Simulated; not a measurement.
**Ta2O5 (space group Pmmm, No. 47)**

```xyz
7
Lattice="3.6700 0.0000 0.0000 0.0000 3.8590 0.0000 0.0000 0.0000 6.4334" Properties=species:S:1:pos:R:3 pbc="T T T"
O      0.0000     0.0000     2.0635
O      0.0000     0.0000     4.3699
O      1.8350     1.9295     3.2167
Ta     1.8350     0.0000     3.2167
O      1.8350     0.0000     0.0000
Ta     0.0000     0.0000     0.0000
O      0.0000     1.9295     0.0000
```

Computed with an electronic-structure code, PBEsol, PAW, cutoff 420 eV, spin-orbit coupling left out. Γ-centred 7×7×4 mesh, Fermi–Dirac width 0.05 eV.

| Item | Value |
|---|---|
| Volume per atom | 13.02 Å³ |
| Density | 8.05 g/cm³ |
| Band gap | 0.32 eV, indirect, from a point on the line S–R (0.67 of the way to R) to X |
| Total energy | -3203.187 eV/atom (σ→0; compares only within this code and set-up) |

With Ta present, leaving out spin-orbit coupling can change the band edges. This is a small, idealised cell relaxed with its symmetry held, and whether it is dynamically stable was not tested. Its small gap does not stand for real Ta2O5, which is a wide-gap insulator. The base started in Pccm and relaxed to Pmmm at this level.
